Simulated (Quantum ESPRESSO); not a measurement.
Checking a run of Quantum ESPRESSO on SiC (P6_3mc, 4 atoms in the cell). The aim is a self-consistent single point with DFT, PBE, plane waves, PseudoDojo standard norm-conserving (PBE) pseudopotentials.

Cell that was meant: a = 3.1245 Å, b = 3.1245 Å, c = 5.1290 Å, α = 90.00°, β = 90.00°, γ = 120.00°.

Part of the input:

```fortran
/
&system
   ibrav = 4
   celldm(1) = 3.12453054
   celldm(3) = 1.6415266541
   nat = 4
   ntyp = 2
   ecutwfc = 85
```

Output, abridged:

```
     G-vector sticks info
     --------------------
     sticks:   dense  smooth     PW     G-vecs:    dense   smooth      PW
   [... lines left out ...]

     number of k points=    21
                       cart. coord. in units 2pi/alat
        k(    1) = (   0.0000000   0.0000000   0.0000000), wk =   0.0138889
        k(    2) = (   0.0000000   0.0000000   0.1522973), wk =   0.0277778
        k(    3) = (   0.0000000   0.0000000  -0.3045945), wk =   0.0138889
   [... 18 lines left out ...]

     Dense  grid:     4585 G-vectors     FFT dimensions: (  20,  20,  32)

     Initial potential from superposition of free atoms

     starting charge      15.9987, renormalised to      16.0000
     Self-consistent Calculation

     iteration #  1     ecut=    85.00 Ry     beta= 0.70

     total energy              =     -20.85101289 Ry
     estimated scf accuracy    <       2.79351780 Ry

     iteration #  2     ecut=    85.00 Ry     beta= 0.70

     total energy              =     -21.30662571 Ry
     estimated scf accuracy    <       0.03120425 Ry

     iteration #  3     ecut=    85.00 Ry     beta= 0.70

     total energy              =     -21.31243181 Ry
     estimated scf accuracy    <       0.00263291 Ry

   [... 3 blocks of this kind left out ...]

     iteration #  7     ecut=    85.00 Ry     beta= 0.70

     total energy              =     -21.31294059 Ry
     estimated scf accuracy    <          3.0E-10 Ry

     iteration #  8     ecut=    85.00 Ry     beta= 0.70
     End of self-consistent calculation

     highest occupied, lowest unoccupied level (ev):    61.2662   59.3888

!    total energy              =     -21.31294059 Ry
     estimated scf accuracy    <          6.6E-12 Ry

     convergence has been achieved in   8 iterations

     Forces acting on atoms (cartesian axes, Ry/au):

     atom    1 type  1   force =     0.00000000    0.00000000   -0.34229343
     atom    2 type  1   force =     0.00000000    0.00000000   -0.34229343
     atom    3 type  2   force =     0.00000000   -0.00000000    0.34229343
     atom    4 type  2   force =     0.00000000    0.00000000    0.34229343

     Total force =     0.684587     Total SCF correction =     0.000000

          total   stress  (Ry/bohr**3)                   (kbar)     P=   102998.55
   0.72525645   0.00000000   0.00000000       106688.91        0.00        0.00
   0.00000000   0.72525645   0.00000000            0.00   106688.91        0.00
   0.00000000   0.00000000   0.64999680            0.00        0.00    95617.83

   JOB DONE.
```

Can these results be used? Check the input.

The run is not sound. The fault is this: cell lengths typed in angstrom where bohr is read. 1 bohr is 0.529 Å, so a mix-up scales every length by 1.89 or 0.529 and the volume by 6.75 or 0.148. To fix it, give the lengths in the unit that the key or card expects. The run converged in 8 iterations without an error; against the sound input the free energy rises by 67.2 eV/atom, the pressure goes from -6.31 to 10300 GPa and the largest force goes from 0.012 to 8.801 eV/Å.

The sound input it was made from differs as follows (other fixes are possible):
```diff
-   celldm(1) = 3.12453054
-   celldm(3) = 1.6415266541
+   celldm(1) = 5.90450667
+   celldm(3) = 1.6415270100
```

With that input, the run converged in 12 iterations: free energy E − TS -558.8774 eV; top of the valence band (on the code's own zero) 9.06 eV; gap on the k-point mesh 2.36 eV; pressure -6.31 GPa; largest force (vector length) 0.012 eV/Å (DFT, PBE, plane waves, PseudoDojo standard norm-conserving (PBE) pseudopotentials).

On the sound input: the starting cell comes from a database of computed structures (which also holds hypothetical and non-ambient phases and stackings), without a prior relaxation at this level. Its lattice was rescaled by a random factor within 2.5 % of one. With a pressure of about -6 GPa the cell is away from its equilibrium volume at this level.
